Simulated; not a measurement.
Surface energy of the (100) surface of fcc Al in its 1x1 cell, outermost plane spacing 2.02 Å in the ideal cut, worked from total energies, which count from the potentials' own zero.

Computed with PBE (plane waves to 420 eV, PAW).

Model: 5-atom slab, 8.1 Å thick at the start (thin: gaps and levels are the slab's own), 13x13x1 mesh, Fermi-Dirac 0.1 eV, dipole correction, all atoms relaxed; start symmetry kept, larger cells not searched; no spin, no spin-orbit, no U.

| quantity | value |
|---|---|
| slab, Al5 | -2686.5384 eV |
| bulk cell, Al, on the slab's in-plane mesh | -537.5014 eV |
| area of one face | 8.169 Å² |

Question: What surface energy follows, as the mean over the slab's two faces?

Answer: the slab holds N = 5 bulk cells, so E(slab) − N·E(bulk) = 0.969 eV. Divided by 2A = 16.34 Å² this is 59.3 meV/Å², and with 1 eV/Å² = 16.02 J/m², γ = 0.95 J/m².
